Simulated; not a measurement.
The starting structures come from a database of crystals and need not be the phases stable at ambient conditions.

 Where the default PAW files enter, the runs use the earlier of the program's two default sets.

By LDA and PBEsol, the system below comes out a metal.

Consider the following.

```yaml
crystal:
  lattice:
    - [3.27275, 0.00000, 0.00000]
    - [0.00000, 5.88948, 0.00000]
    - [1.63637, -2.94474, 2.94474]
  atoms:
    - { symbol: In, position: [0.25000, 0.50000, 0.00000] }
    - { symbol: Sb, position: [0.00000, 0.00000, 0.00000] }
```

Space group of this cell: I-4m2, an ordered β-tin-like form of InSb, not the zincblende phase of ambient conditions. The cell is taken as given; by PBEsol its mean pressure is -2.8 GPa.

G/A is the ballistic (Sharvin) conductance of the perfect crystal per area. The current runs along the normal of the first two printed vectors, the (100) plane of the conventional cell. All runs by the program, plane waves and PAW, without spin-orbit coupling; the base is PBEsol.

| run | mean pressure (GPa) | G/A, both spins (10¹⁵ S/m²) |
|---|---|---|
| base | -2.8 | 0.60 |
| all lengths scaled by 0.98 | 0.1 | 0.62 |
| all lengths scaled by 1.02 | -4.9 | (withheld) |
| lda in place of pbesol | -4.2 | 0.60 |
| lengths across the current scaled by 0.98, ions clamped | -1.0 | (withheld) |
| lengths across the current scaled by 1.02, ions clamped | -4.2 | (withheld) |
| lengths along the current scaled by 0.97, ions clamped | -1.3 | 0.60 |
| lengths along the current scaled by 1.03, ions clamped | -3.9 | 0.59 |

**Question.** What belongs in the gaps?

**Answer.** 
- all lengths scaled by 1.02, G/A, both spins (10¹⁵ S/m²): 0.58
- lengths across the current scaled by 0.98, ions clamped, G/A, both spins (10¹⁵ S/m²): 0.63
- lengths across the current scaled by 1.02, ions clamped, G/A, both spins (10¹⁵ S/m²): 0.58
